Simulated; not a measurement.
## Response to strain in Sn

Base system: Sn in the diamond structure (space group Fd-3m, No. 227; a = 6.566 Å).

Strains are applied to the cell and any free atomic positions relax.

Computed with r2SCAN (PAW; 500 eV plane waves; without spin-orbit coupling).

Candidates:
(a) isotropic strain −2.00 %
(b) isotropic strain −3.00 %
(c) isotropic strain −2.50 %

Notes on the quantities. energy relative to the base: free energy F.

Problem. Order them by energy relative to the base, highest first.

Solution. (b) isotropic strain −3.00 % (+43 meV/atom), (c) isotropic strain −2.50 % (+29 meV/atom), (a) isotropic strain −2.00 % (+18 meV/atom)

Whether these cells are dynamically stable was not tested.
